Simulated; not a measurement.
**Ag, response to strain**

Take Ag in the fcc (Cu type) structure (space group Fm-3m, No. 225; relaxed with 0.1 eV smearing) as the base.

```yaml
crystal:
  lattice:
    - [0.00000, 2.07447, 2.07447]
    - [2.07447, 0.00000, 2.07447]
    - [2.07447, 2.07447, 0.00000]
  atoms:
    - { symbol: Ag, position: [0.00000, 0.00000, 0.00000] }
```

Cartesian axes are those of the cell as printed.

Strains are applied to the cell and any free atomic positions relax; under biaxial strain the out-of-plane vector relaxes too.

The values are results of Kohn–Sham DFT with the PBE functional, run with PAW and 420 eV plane waves, no spin-orbit coupling, earlier PAW set, not measurements.

Notes on the quantities. energy relative to the base: free energy F.

| variant | shortest interatomic distance | energy relative to the base |
|---|---|---|
| base | 2.934 Å | 0 meV/atom |
| biaxial strain +2.01 %, plane normal [001], relaxed out of plane | 2.920 Å | +2.8 meV/atom |
| biaxial strain +3.69 %, plane normal [110], relaxed out of plane | 2.851 Å | +20 meV/atom |
| isotropic strain +1.24 % | 2.970 Å | +6.6 meV/atom |
| uniaxial strain ε_xx = +0.99 % | 2.934 Å | +0.6 meV/atom |
| uniaxial strain ε_yy = −0.86 % | 2.921 Å | +0.5 meV/atom |

A biaxial case was relaxed in a doubled cell and then solved in the primitive one. Whether these cells are dynamically stable was not tested.
